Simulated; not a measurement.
# SiS2 (I-42d, No. 122, 6 atoms in the cell; start mp-7583; a measured phase of this formula has another space group)

All values below come from HSE06 (PAW).

Settings: plane-wave cutoff 460 eV, 6×6×6 k mesh, Fermi–Dirac smearing 0.01 eV, scalar-relativistic PAW data made under PBE.

Cell (relaxed with PBEsol):

```cif
data_S4Si2
_chemical_formula_sum 'Si2 S4'
_space_group_name_H-M_alt 'P 1'
_space_group_IT_number 1
_cell_length_a 5.80056
_cell_length_b 5.80056
_cell_length_c 5.80056
_cell_angle_alpha 123.370
_cell_angle_beta 123.370
_cell_angle_gamma 84.256
loop_
_space_group_symop_operation_xyz
  'x, y, z'
loop_
_atom_site_label
_atom_site_type_symbol
_atom_site_fract_x
_atom_site_fract_y
_atom_site_fract_z
_atom_site_occupancy
Si1 Si 0.75000 0.25000 0.50000 1
Si2 Si 0.00000 0.00000 0.00000 1
S1 S 0.10015 0.12500 0.47515 1
S2 S 0.87500 0.35015 0.97515 1
S3 S 0.64985 0.62500 0.52485 1
S4 S 0.37500 0.89985 0.02485 1
```

```yaml
band_gap: 4.04 eV (on the SCF k mesh) (indirect)
smallest_direct_gap_on_the_k_points_sampled: 4.12 eV
```

Note: cell and atoms aren't relaxed at this level (largest force component 0.25 eV/Å).

The computed numbers hold no vibrational or temperature effects.

Cost on a shared machine: roughly 4 core-minutes.

A start named mp-… is a Materials Project structure, which need not be a measured phase.
